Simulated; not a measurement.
rock salt BaS, (001) cell, strained to KBr (held in plane at the lattice of KBr): strain +4.26 and +4.26 % in plane, -1.54 % along the normal after relaxing.

```xyz
4
Lattice="4.7394 0.0000 0.0000 0.0000 4.7394 0.0000 0.0000 0.0000 6.3297" Properties=species:S:1:pos:R:3 pbc="T T T"
Ba     0.0000     0.0000     0.0000
S      2.3697     2.3697     0.0000
Ba     2.3697     2.3697     3.1648
S      0.0000     0.0000     3.1648
```

Values marked by level come from PBE (plane waves to 420 eV, PAW); r2SCAN (plane waves to 500 eV, PAW); HSE06 (plane waves to 420 eV, PAW). Geometries and values that name no level are of the first. Scalar-relativistic, without spin–orbit coupling; PBE gaps are too small against experiment. Its k-point mesh 7×7×5, Fermi–Dirac width 0.01 eV. HSE06 ran on meshes of its own (4×4×3); its edges and gaps are taken over the mesh and over extra points off it, mostly where PBE has its edges.

All levels ran on one geometry.

```json
[
 {"level": "PBE", "mesh": "7×7×5", "gap (eV)": "2.19", "valence edge over the mean potential (eV)": "1.61", "conduction edge (eV)": "3.80"},
 {"level": "r2SCAN", "mesh": "7×7×5", "gap (eV)": "2.52", "valence edge over the mean potential (eV)": "1.38", "conduction edge (eV)": "3.90"},
 {"level": "HSE06", "mesh": "4×4×3", "gap (eV)": "[?]", "valence edge over the mean potential (eV)": "[?]", "conduction edge (eV)": "[?]"}
]
```

Problem. Complete the blanks.

Solution. 
- HSE06, gap (eV): 3.11
- HSE06, valence edge over the mean potential (eV): 0.96
- HSE06, conduction edge (eV): 4.06
